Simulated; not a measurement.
Take SnS (space group Pnma, No. 62; a = 10.912 Å, b = 3.954 Å, c = 4.111 Å) as the base.

Calculations: PBEsol-D3(BJ) (PAW, no SOC), earlier PAW set.

Base values:

```
Quantity                               Result
-------------  ------------------------------
Gap character  indirect, Γ–Z (83 % along) → Γ
```

Now apply this change: hole doping at 5.0×10^21 cm⁻³ (0.887 per cell), with a uniform compensating background at fixed cell and a 300 K Fermi–Dirac width.

Q: What does the calculation give for the Fermi level from band edge after the change?

A: The Fermi level relative to the doped band's edge (positive inside the band; to 0.05 eV) amounts to +0.80 eV.

Q: What does the calculation give for the gap character after the change?

A: The gap character becomes indirect, Γ–Z (83 % along) → k = (0.200, 1/3, 0) in the run's primitive reciprocal basis (base: indirect, Γ–Z (83 % along) → Γ).

Q: What happens to the largest internal atomic displacement?

A: The largest internal atomic displacement is 0.036 Å.

Charged cell with a jellium background: band edges are those of the host's band count, energies are not comparable with the neutral cell, and many-body gap narrowing is missing. Stability against distortions was not tested. A zero or small gap of SnS can be the functional's error rather than a property of the material.
